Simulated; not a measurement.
Consider a (001) superlattice of 6 layers of CaO and 6 of LuN (both in the rock salt type), in-plane lattice that of CaO; the cell holds Ca6O6Lu6N6.

Calculation: PBE (plane waves to 420 eV, PAW). Spin–orbit coupling is left out; PBE gaps are too small against experiment. Its k-point mesh 9×9×1, Fermi–Dirac width 0.01 eV.

Question: Predict its period and gap.

Answer: 
- period: 28.73 Å
- in-plane lattice vector: 3.416 Å
- strain of bulk LuN held on this lattice, in plane and along the normal: +1.46 %, then -0.62 %
- PBE gap of the superlattice over the mesh and listed points off it: 0.14 eV
